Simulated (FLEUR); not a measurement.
Worked example: self-consistent single point of CsCl (Fm-3m, 2 atoms in the cell) in FLEUR.

Computed with PBEsol, all-electron FLAPW (FLEUR), scalar-relativistic valence in FLEUR.

```xyz
2
Lattice="0.0000 3.5100 3.5100 3.5100 0.0000 3.5100 3.5100 3.5100 0.0000" Properties=species:S:1:pos:R:3 pbc="T T T"
Cs     0.0000     0.0000     0.0000
Cl     3.5100     3.5100     3.5100
```

Reference input (self-consistent single point, DFT, PBEsol, all-electron FLAPW (FLEUR), scalar-relativistic valence): Kmax = 4 1/bohr; GmaxXC = 20 1/bohr; xcFunctional = PBEs; jspins = 1; l_soc = F; mode = hist; fermiSmearingEnergy = 0.00367493 Htr; mesh (inpgen div1-3) = 6 6 6; inpgen gamma flag = true; Gmax = 20 1/bohr; numbands = 0; maxIterBroyd = 15. This run's input differs from it in these lines:

```diff
@@ -52,3 +52,3 @@
       <species name="Cesium (Cs)" element="Cs" atomicNumber="55">
-         <mtSphere radius="2.66" gridPoints="879" logIncrement="0.015"/>
+         <mtSphere radius="2.13" gridPoints="879" logIncrement="0.015"/>
          <atomicCutoffs lmax="7" lnonsphr="5"/>
@@ -68,3 +68,3 @@
       <species name="Chlorine (Cl)" element="Cl" atomicNumber="17">
-         <mtSphere radius="2.66" gridPoints="879" logIncrement="0.014"/>
+         <mtSphere radius="2.13" gridPoints="879" logIncrement="0.014"/>
          <atomicCutoffs lmax="7" lnonsphr="5"/>
```

The program printed (abridged):

```
 Iteration:     1   Distance:       4.74749026 me/bohr^3
 Iteration:     2   Distance:       4.21338281 me/bohr^3
 Iteration:     3   Distance:       1.81216554 me/bohr^3
 Iteration:     4   Distance:       1.52645658 me/bohr^3
 Iteration:     5   Distance:       0.36934697 me/bohr^3
   [... 6 lines left out ...]
 Iteration:    12   Distance:       0.00035030 me/bohr^3
 Iteration:    13   Distance:       0.00005809 me/bohr^3
 Iteration:    14   Distance:       0.00005582 me/bohr^3
 Iteration:    15   Distance:       0.00000663 me/bohr^3
 Run finished successfully
 Stop message:
   Structural relaxation: Done

[file out, last iteration]
             iter=     16
[...]
          total density-effective poten   -1.3794294983E+04
          total charge density-energy d   -2.1710739760E+02
 Updated energy parameters for spin:           1
[...]
 fermi energy and band-weighting factors:

[...]
FERMIE:
          first approx. to ef    (T=0)  :   0.037486 htr   (energy of the highest occ. eigenvalue)
          number of occ. states  (T=0)  :        208
          first approx. to seigv (T=0)  : -26.960311 htr
          sum of weights of occ. states :  13.000000
          sum of semicore charge        :   0.000000 e
FERHIS:  Fermi-Energy by histogram:
          bandgap                     :   0.175439 htr
   [... lines left out ...]
          charge neutrality (T=0)     :   0.000000    (zero if the highest occ. eigenvalue is "entirely" occupied)
 Direct bandgap for spin            1 :   0.17614633681427860       Htr
 ---->    free energy=                     -8248.1172103956 htr
   [... lines left out ...]
      extrapolation for T->0
 ---->    total electron energy=           -8248.1172103956 htr
 ***** TOTAL FORCES ON ATOMS *****
 TOTAL FORCE FOR ATOM TYPE=  1  X=  0.000   Y=  0.000   Z=  0.000
                       FX_TOT= 0.000000 FY_TOT= 0.000000 FZ_TOT= 0.000000
 TOTAL FORCE FOR ATOM TYPE=  2  X=  6.633   Y=  6.633   Z=  6.633
                       FX_TOT= 0.000000 FY_TOT= 0.000000 FZ_TOT= 0.000000
 Structural relaxation: Done
```

The run converged in 15 iterations. FLEUR gives forces in its relaxation mode, with a further iteration, so its stop message speaks of a relaxation. Against the reference run the free energy goes up by 43.1 meV/atom and the gap on the mesh stays at 4.774 eV.

The starting cell comes from a database of published, mostly measured structures (it also holds non-ambient and calculated ones), without a prior relaxation at this level. Values depend on the basis (sphere radii, cutoffs, local orbitals), which need not be converged.

Cost on one core of a shared machine: roughly 2 min.
